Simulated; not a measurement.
Consider the reaction energy. Reaction: SnO2 (rutile) + Pb (fcc) → PbO2 (rutile) + Sn (white tin). Negative: the products are lower in energy.

PbO2 (rutile, P4₂/mnm), 6 atoms in the cell; metallic (partly filled levels) with PBE, k-point mesh 10×8×8 on the run's own vectors.
```
PbO2
1.0
    0.00000     0.00000     3.44119
    5.02935     0.00000     0.00000
    0.00000     5.02935     0.00000
Pb O
2 4
Direct
  0.00000   0.00000   0.00000
  0.50000   0.50000   0.50000
  0.00000   0.30748   0.30748
  0.00000   0.69252   0.69252
  0.50000   0.19252   0.80748
  0.50000   0.80748   0.19252
```

Sn (white tin, I4₁/amd), 2 atoms in the cell, k-point mesh 22×22×22 on the run's own vectors. Conventional cell: a = 5.863 Å, b = 5.863 Å, c = 3.168 Å, α = 90.00°, β = 90.00°, γ = 90.00°.

SnO2 (rutile, P4₂/mnm), 6 atoms in the cell, k-point mesh 10×8×8 on the run's own vectors.
```yaml
crystal:
  lattice:
    - [0.00000, 0.00000, 3.23026]
    - [4.79335, 0.00000, 0.00000]
    - [0.00000, 4.79335, 0.00000]
  atoms:
    - { symbol: Sn, position: [0.50000, 0.50000, 0.50000] }
    - { symbol: Sn, position: [0.00000, 0.00000, 0.00000] }
    - { symbol: O, position: [0.50000, 0.19380, 0.80620] }
    - { symbol: O, position: [0.50000, 0.80620, 0.19380] }
    - { symbol: O, position: [0.00000, 0.69380, 0.69380] }
    - { symbol: O, position: [0.00000, 0.30620, 0.30620] }
```

Pb (fcc, Fm-3m), 1 atom in the cell, k-point mesh 20×20×20 on the run's own vectors. Conventional cell: a = b = c = 4.9591 Å, α = β = γ = 90.00°.

All numbers come from an electronic-structure code, plane waves with PAW, the program's default PAW set, cutoff 420 eV, 500 eV for r2SCAN. The structures are at rest with PBE+D3(BJ); other levels are single points on them. Neutral cells; Fermi-Dirac smearing of at most 0.10 eV in the solids, energies taken to zero width. The lattices are those relaxed with PBE+D3(BJ), so at other levels the solids can be strained, which adds to the spread. A dispersion term (D3(BJ), or D4 for r2SCAN) was computed beside these levels and is taken off wherever the name lacks it. Static lattices, no vibrational contributions. Cells are local rest points, mostly with their start's symmetry. The runs are scalar-relativistic, without spin-orbit coupling.

Q: Predict the value from PBE.

A: 2.50 eV, for SnO2 (rutile) + Pb (fcc) → PbO2 (rutile) + Sn (white tin).

Q: How does the value move with the functional?

A: 
```tsv
Method	value (eV)	less PBE
PBE+D3(BJ)	2.54	0.04
r2SCAN+D4	2.86	0.36
```

The levels span 0.36 eV, from PBE (2.50) to r2SCAN+D4 (2.86).
